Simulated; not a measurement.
Terminations of the (111) surface of fcc Au, measured from the surface 'clean 1x1'. Atoms come from or go to: Ag: fcc Ag, Au: fcc Au, In: tetragonal indium, Mn: fcc-type Mn, layered antiferromagnet, Os: hcp Os, Pb: fcc Pb, Re: hcp Re, Rh: fcc Rh, Ru: hcp Ru, Si: silicon, Ta: bcc Ta. ΔE is the energy of forming the row's surface from that one (negative: more stable at these reservoirs); the vacuum level's shift is aligned on the shared bottom. No zero-point or thermal terms. These are constructed structures in small cells; real faces may alloy, dewet or reconstruct in larger ones, and not all known structures of the face are among them. Slabs of about 12 Å with all that they carry, Fermi-Dirac smearing of 0.1 eV. Bottom of the slabs: a bare face, its two planes held. Relaxed from the named starts with such symmetry as they have, on meshes of like density; energies extrapolated to zero smearing; no spin-orbit coupling, no U. Spin-polarised runs, if any, are marked in brackets, and their order is one that fits the cell; the others ran without spin. A dash marks a value that is undefined for that row (no clear gap, or no work function of a gapped slab) or was not read reliably on its mesh.

Calculation: PBE (plane waves to 420 eV, PAW).

| surface | atoms added per 1x1 | ΔE per 1x1 (eV) | shift of the vacuum level (eV) | work function (eV) |
|---|---|---|---|---|
| a pseudomorphic layer of Ru in the host's stacking | +1 Ru | 1.88 | 0.12 | 5.30 |
| a pseudomorphic layer of Os in the host's stacking | +1 Os | 2.34 | 0.55 | 5.72 |
| one row in 3 of the top plane missing | -0.333 Au | 0.16 | -0.18 | 5.01 |
| a layer of Re in place of the second plane | -1 Au, +1 Re | ? | -0.24 | 4.93 |
| a layer of Mn in place of the second plane [spin, 4.1 μB a cell] | -1 Au, +1 Mn | 0.14 | -0.56 | 4.65 |
| (√3x√3)R30° layer of Pb, one a cell, on the site that continues the host's stacking | +0.333 Pb | -0.08 | -1.63 | 3.54 |
| a pseudomorphic layer of Ta in the host's stacking | +1 Ta | ? | -0.03 | 5.14 |
| a pseudomorphic layer of Si in the host's stacking | +1 Si | 0.40 | -0.48 | 4.71 |
| a pseudomorphic layer of Ag in the host's stacking | +1 Ag | ? | -0.60 | 4.54 |
| a layer of Si in place of the second plane | -1 Au, +1 Si | ? | -0.01 | 5.13 |
| a layer of In in place of the third plane | -1 Au, +1 In | 0.19 | 0.09 | 5.31 |
| a pseudomorphic layer of Rh in the host's stacking | +1 Rh | ? | 0.13 | 5.29 |

**Question.** Fill in the missing entries.

**Answer.** 
- a layer of Re in place of the second plane, ΔE per 1x1 (eV): 1.43
- a pseudomorphic layer of Ta in the host's stacking, ΔE per 1x1 (eV): 0.95
- a pseudomorphic layer of Ag in the host's stacking, ΔE per 1x1 (eV): -0.01
- a layer of Si in place of the second plane, ΔE per 1x1 (eV): 0.47
- a pseudomorphic layer of Rh in the host's stacking, ΔE per 1x1 (eV): 1.11
